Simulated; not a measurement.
Electronic density of states of amorphous germanium oxide (Ge20O40), density 3.48 g/cm³, on a 2×2×2 Γ-centred mesh with a Gaussian width of 0.1 eV; energies count from the Fermi level, whose place inside the gap is arbitrary. Cell and mesh are small, so fine structure isn't converged. Calculation: PBE, scalar-relativistic without spin-orbit coupling (plane waves to 420 eV, PAW). Sampling: a 2×2×2 Γ-centred mesh; Fermi-Dirac width 0.02 eV; no spin polarisation. At PBE the levels at the filled edge of the gap are localised (band-tail or defect states), and the nearest spread-out levels lie 2.9 eV apart at the zone centre.

The cell was made by melting and quenching with the CHGNet potential and then relaxed with DFT. O atoms were pushed apart under 1.9 Å during the dynamics, to hinder bonds among them. The hot cell started wider than the set density and was brought back towards it in steps. It is the lowest in DFT energy of 2 quenches. It is a model cell: composition and starting density were chosen by hand, and all elements were melted together. No dispersion term was used. A short ab initio anneal came between quench and relaxation. Its density started from a set value of 3.51 and ended at 3.48 g/cm³. The quench (nominally 170 K/ps over its main leg) was far faster than any real one, so the model tends to hold more defects than a real film. A cell of this size samples the disorder only roughly. Volume and shape were free in the relaxation.

(E - EF (eV), states/(eV atom)): (-12.00, 0.00); (-11.90, 0.00); (-11.80, 0.00); (-11.70, 0.00); (-11.60, 0.00); (-11.50, 0.00); (-11.40, 0.00); (-11.30, 0.00); (-11.20, 0.00); (-11.10, 0.00); (-11.00, 0.00); (-10.90, 0.00); (-10.80, 0.00); (-10.70, 0.02); (-10.60, 0.08); (-10.50, 0.15); (-10.40, 0.17); (-10.30, 0.23); (-10.20, 0.24); (-10.10, 0.18); (-10.00, 0.18); (-9.90, 0.17); (-9.80, 0.17); (-9.70, 0.18); (-9.60, 0.16); (-9.50, 0.19); (-9.40, 0.20); (-9.30, 0.20); (-9.20, 0.19); (-9.10, 0.20); (-9.00, 0.19); (-8.90, 0.18); (-8.80, 0.22); (-8.70, 0.20); (-8.60, 0.15); (-8.50, 0.14); (-8.40, 0.17); (-8.30, 0.23); (-8.20, 0.18); (-8.10, 0.11); (-8.00, 0.14); (-7.90, 0.13); (-7.80, 0.11); (-7.70, 0.14); (-7.60, 0.15); (-7.50, 0.12); (-7.40, 0.08); (-7.30, 0.12); (-7.20, 0.15); (-7.10, 0.12); (-7.00, 0.18); (-6.90, 0.20); (-6.80, 0.23); (-6.70, 0.31); (-6.60, 0.32); (-6.50, 0.35); (-6.40, 0.40); (-6.30, 0.49); (-6.20, 0.50); (-6.10, 0.48); (-6.00, 0.46); (-5.90, 0.48); (-5.80, 0.48); (-5.70, 0.52); (-5.60, 0.52); (-5.50, 0.40); (-5.40, 0.40); (-5.30, 0.41); (-5.20, 0.39); (-5.10, 0.31); (-5.00, 0.32); (-4.90, 0.37); (-4.80, 0.33); (-4.70, 0.33); (-4.60, 0.34); (-4.50, 0.39); (-4.40, 0.41); (-4.30, 0.38); (-4.20, 0.41); (-4.10, 0.49); (-4.00, 0.53); (-3.90, 0.54); (-3.80, 0.55); (-3.70, 0.61); (-3.60, 0.63); (-3.50, 0.67); (-3.40, 0.71); (-3.30, 0.71); (-3.20, 0.72); (-3.10, 0.84); (-3.00, 0.96); (-2.90, 1.07); (-2.80, 1.20); (-2.70, 1.26); (-2.60, 1.19); (-2.50, 1.23); (-2.40, 1.30); (-2.30, 1.35); (-2.20, 1.31); (-2.10, 1.18); (-2.00, 1.01); (-1.90, 0.79); (-1.80, 0.65); (-1.70, 0.54); (-1.60, 0.33); (-1.50, 0.20); (-1.40, 0.06); (-1.30, 0.07); (-1.20, 0.17); (-1.10, 0.08); (-1.00, 0.01); (-0.90, 0.00); (-0.80, 0.00); (-0.70, 0.00); (-0.60, 0.00); (-0.50, 0.00); (-0.40, 0.00); (-0.30, 0.00); (-0.20, 0.00); (-0.10, 0.00); (0.00, 0.00); (0.10, 0.00); (0.20, 0.00); (0.30, 0.00); (0.40, 0.00); (0.50, 0.00); (0.60, 0.00); (0.70, 0.00); (0.80, 0.00); (0.90, 0.00); (1.00, 0.00); (1.10, 0.02); (1.20, 0.02); (1.30, 0.00); (1.40, 0.00); (1.50, 0.00); (1.60, 0.03); (1.70, 0.06); (1.80, 0.03); (1.90, 0.06); (2.00, 0.13); (2.10, 0.07); (2.20, 0.06); (2.30, 0.09); (2.40, 0.11); (2.50, 0.11); (2.60, 0.11); (2.70, 0.12); (2.80, 0.14); (2.90, 0.16); (3.00, 0.12); (3.10, 0.12); (3.20, 0.16); (3.30, 0.22); (3.40, 0.26); (3.50, 0.21); (3.60, 0.18); (3.70, 0.17); (3.80, 0.17); (3.90, 0.20); (4.00, 0.18); (4.10, 0.16); (4.20, 0.20); (4.30, 0.18); (4.40, 0.16); (4.50, 0.23); (4.60, 0.28); (4.70, 0.23); (4.80, 0.17); (4.90, 0.17); (5.00, 0.20); (5.10, 0.20); (5.20, 0.19); (5.30, 0.25); (5.40, 0.28); (5.50, 0.22); (5.60, 0.15); (5.70, 0.17); (5.80, 0.16); (5.90, 0.12); (6.00, 0.17); (6.10, 0.30); (6.20, 0.45); (6.30, 0.50); (6.40, 0.51); (6.50, 0.55); (6.60, 0.55); (6.70, 0.57); (6.80, 0.58); (6.90, 0.53); (7.00, 0.54); (7.10, 0.55)

The level gap on this mesh is 2.35 eV; the broadening fills part of it in the curve.
